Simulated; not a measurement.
## NaCl: thickness series

Start from NaCl in the rock salt structure (space group Fm-3m, No. 225; a = 5.6955 Å). Axes: x, y, z lie along the cube axes.

Free-standing slabs (2 atom(s) a layer) normal to the z axis with 15 Å of vacuum; in-plane cell held at bulk.

Method: PBE, PAW, 420 eV (spin-orbit coupling left out).

Notes on the quantities. layer's space group: with vacuum; excess energy per area of both faces: slab less bulk energy over the cell's area: twice a surface energy.

| variant | layer's space group | gap character | excess energy per area of both faces | thickness between the outermost nuclei |
|---|---|---|---|---|
| 1 layer | P4/mmm (No. 123) | indirect, M → Γ | – | – |
| 2 layers | P4/nmm (No. 129) | direct at Γ | 0.28 J/m² | 2.96 Å |
| 3 layers | P4/mmm (No. 123) | direct at Γ | 0.29 J/m² | 5.77 Å |
| 4 layers | P4/nmm (No. 129) | direct at Γ | 0.29 J/m² | 8.63 Å |
| 5 layers | P4/mmm (No. 123) | direct at Γ | 0.29 J/m² | 11.48 Å |
| 6 layers | P4/nmm (No. 129) | direct at Γ | 0.29 J/m² | 14.33 Å |
| 7 layers | P4/mmm (No. 123) | direct at Γ | 0.29 J/m² | 17.18 Å |

Slab and bulk use different k-meshes, which limits the precision of the excess energy. No phonon test of stability was made. Labels are those of the standard path for the cell's own space group.
